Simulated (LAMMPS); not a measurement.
Symmetric tilt boundaries about [001] in HgSe (zinc blende) at 0 K, each the lowest of many starting structures.

Method: classical force field (static), pair style sw, file CdTeZnSeHgS0.sw; code LAMMPS.

```
rotation (°)      energy   Σ  excess volume  plane
------------  ----------  --  -------------  -----
22.6          0.459 J/m²  13         0.21 Å  (510)
28.1          0.471 J/m²  17         0.26 Å  (410)
31.9          0.483 J/m²  53         0.29 Å  (720)
36.9          0.452 J/m²   5         0.32 Å  (310)
43.6          0.496 J/m²  29         0.34 Å  (520)
46.4          0.508 J/m²  29         0.34 Å  (730)
53.1          0.435 J/m²   5         0.43 Å  (210)
59.5          0.542 J/m²  65         0.39 Å  (740)
67.4          0.562 J/m²  13         0.61 Å  (320)
71.1          0.577 J/m²  37         0.52 Å  (750)
73.7          0.567 J/m²  25         0.35 Å  (430)
79.6          0.555 J/m²  61         0.45 Å  (650)
```

Caution: in zinc blende a boundary also has a polarity, which the axes of the two grains fix.

Caution (rows 28.1, 31.9, 43.6 and 79.6): these cells hold slightly unequal numbers of Hg and Se atoms, so their energies may depend on the chemical potentials taken for the two elements and don't compare strictly with the other rows.

Caution (row 43.6): the lowest energy was reached by under three starts, so a lower structure may have been missed.
